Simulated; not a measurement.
Model: alpha-Al2O3(0001), fully hydroxylated, (sqrt3 x sqrt3)R30 cell, 3 oxygen layers, lowest OH layer fixed; cell 8.3 x 8.3 Å at 120°; about 4 Å thick over its heavy atoms, 18 atoms held. Method: PBE-D3(BJ) (plane waves to 420 eV, PAW). Sampling: 1x1x1 k points. The slab states were run without spin polarisation. Slab thickness, cell and mesh are as stated and are not converged limits. Each barrier is the saddle point's height over the relaxed start (climbing-image NEB, finished by a saddle search where needed); no vibrational corrections are included. The relaxed ends were reached from one prepared geometry each; the start keeps a soft imaginary mode (68i cm^-1), so it is not shown to be a true minimum.

Elementary step: H2O attacks the fragment of SiH4 (twice exchanged) and H2 forms, starting from the surface left by an earlier step (the surface fragment of SiH4 exchanges a second ligand with a neighbouring O-H group), after H2 has left.

Top of the path, atoms near the reaction:

```
atom     x (Å)  y (Å)  z (Å)
------  ------  -----  -----
O(1)    -1.915  2.828  6.345
O(3)    -3.849  4.203  6.263
O(6)    -1.594  5.471  6.125
O(7)    -4.097  1.271  6.133
Al(13)  -2.389  4.153  4.926
H(53)   -1.201  0.457  7.040
H(54)   -1.563  5.217  7.060
H(55)   -4.691  2.051  6.034
H(56)   -6.534  3.046  7.075
Si(a0)  -3.018  3.446  7.477
H(a2)   -2.218  4.309  8.394
H(a3)   -4.463  3.630  8.497
O(c0)   -3.192  1.889  8.455
H(c1)   -4.071  2.607  8.744
H(c2)   -3.593  1.278  7.764
```

A partial Hessian moves only the atoms 1, 3, a0, a2, a3, c0, c1, c2; the rest stay at rest.

Task: What modes does it give at the top, and is this a first-order saddle within these atoms?

Result: 1169i, 97, 151, 204, 254, 268, 352, 395, 481, 570, 596, 649, 776, 804, 847, 900, 950, 996, 1073, 1472, 1612, 1866, 2135, 3115 cm^-1. One clearly imaginary mode, so it is.
